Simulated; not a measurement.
BN under load (space group I-4m2), PBE, rigid bands. Condition of this run: biaxial stress in (001) of -18 GPa (compression positive) (the target of the relaxation). Band gap 3.90 eV, N_c = 7.60e18 cm⁻³ and N_v = 1.15e19 cm⁻³ at 300 K, conductivity masses along x (a = (0.00, 1.84, 1.78) Å; b = (1.84, 0.00, 1.78) Å; c = (1.84, 1.84, 0.00) Å) of 0.312 mₑ (electrons) and 0.616 mₑ (holes). Take k_BT = 0.02585 eV.

### Question
What thermal injection velocity √(2k_BT/πm) limits a ballistic channel along the direction named?

### Answer
9.63e6 cm/s for electrons and 6.86e6 cm/s for holes, a ratio of √(m_h/m_e) = 1.41, for dilute carriers.

### Question
Find the intrinsic carrier density and the intrinsic Fermi level.

### Answer
n_i = √(N_c N_v) exp(−E_g/2k_BT) = 9.35e18 × exp(−75.43) = 1.6e-14 cm⁻³. The level lies (k_BT/2) ln(N_v/N_c) = 5 meV from mid-gap (positive towards the conduction band). Each 0.1 eV added to the gap lowers n_i by a factor of 6.9.

### Question
A film of it is 5 nm thick, with its normal along the direction named. Estimate the confinement energies in an infinite well.

### Answer
ħ²π²/(2m t²) = 0.376 eV·nm²/(m/mₑ × t²) gives 48.2 meV for electrons and 24.4 meV for holes, so the gap would widen to about 3.97 eV. Finite barriers and nonparabolic bands lower this, and with several valleys or bands the heaviest mass along the normal sets the lowest level, not this average.

Rigid bands with the computed gap; masses take one relaxation time for all states. Spin-orbit coupling is left out. Geometry: cell and atoms relaxed with PBEsol.
